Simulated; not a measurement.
**CaS under a change: biaxial strain −1.00 %, plane normal [001], relaxed out of plane**

The parent structure is CaS in the rock salt structure (space group Fm-3m, No. 225; a = 5.712 Å). Axes: x, y, z lie along the cube axes.

Now apply this change: biaxial strain −1.00 %, plane normal [001], relaxed out of plane (Cartesian); in-plane vectors clamped, the third vector and the atoms free.

Computed with PBE (PAW, without spin-orbit coupling). Γ-centred 10×10×10 mesh, Fermi–Dirac width 0.05 eV.

The space group goes from Fm-3m (No. 225) to I4/mmm (No. 139) and the shortest interatomic distance decreases by 0.029 Å, from 2.856 Å to 2.827 Å. The energy rises by 2.1 meV/atom and the pressure (mean of the normal stresses, compression positive) increases by 0.984 GPa, from -0.01 GPa to 0.98 GPa. The band gap drops by 0.04 eV, from 2.38 eV to 2.34 eV and the gap character comes out as indirect, Γ → X. The smallest direct gap falls by 0.05 eV to 3.13 eV and the electron mass stays 1.4 mₑ along k, 0.31 mₑ across (at X). The valence-band top at Γ (three highest levels, from the VBM) becomes 0.00, 0.00, -0.01 eV (base: 0.00, 0.00, 0.00 eV) and the valley order (the lowest conduction-band minima on the path, energy above the VBM, named in the base's zone) changes from X along ⟨100⟩ 2.38 eV to X along [100] 2.34 eV; X along [001] 2.35 eV. The out-of-plane strain amounts to +0.39 % and the ratio −ε⊥/ε∥ is 0.39.

Final structure (turned so that z lies along the plane normal):

```xyz
2
Lattice="3.9986 0.0000 0.0000 0.0000 3.9986 0.0000 1.9993 -1.9993 2.8671" Properties=species:S:1:pos:R:3 pbc="T T T"
Ca     0.0000     0.0000     0.0000
S      1.9993     1.9993     0.0000
```

Masses are band curvatures over ±0.01 Å⁻¹ around the edge. Along k means along the line from Γ to the band edge. No phonon test of stability was made. Labels are those of the standard path for the cell's own space group.
